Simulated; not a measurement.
Results of PBEsol (plane waves, PAW) for fluorite AuAl₂.

Run with plane-wave cutoff 520 eV, 18×18×18 k mesh, Fermi–Dirac smearing of the program's default width, scalar-relativistic PAW data made under PBE.

Computed at the level's own relaxed cell.

Hill averages of the elastic tensor: K = 115.1 GPa, G = 41.1 GPa. Volume 18.027 Å³/atom, mean atomic mass 83.643 u.

### Question
Work out the density, the sound velocities of a polycrystal and the elastic Debye temperature, and Pugh's ratio at this level.

### Answer
ρ = 1.66054 × 83.643/18.027 = 7.705 g/cm³. v_l = √[(K + 4G/3)/ρ] = 4.696 km/s and v_t = √(G/ρ) = 2.310 km/s. The mean follows from 3/v_m³ = 1/v_l³ + 2/v_t³: v_m = 2.594 km/s. Θ_D = (ħ/k_B) v_m (6π²/V)^(1/3) = 76.38 K Å s/km × 2.594 × 1.4865 Å⁻¹ = 295 K, counting all atoms of the cell. K/G = 2.80, to be set beside Pugh's rough bound of 1.75 between brittle and ductile metals.

The program is a code for electronic structure.
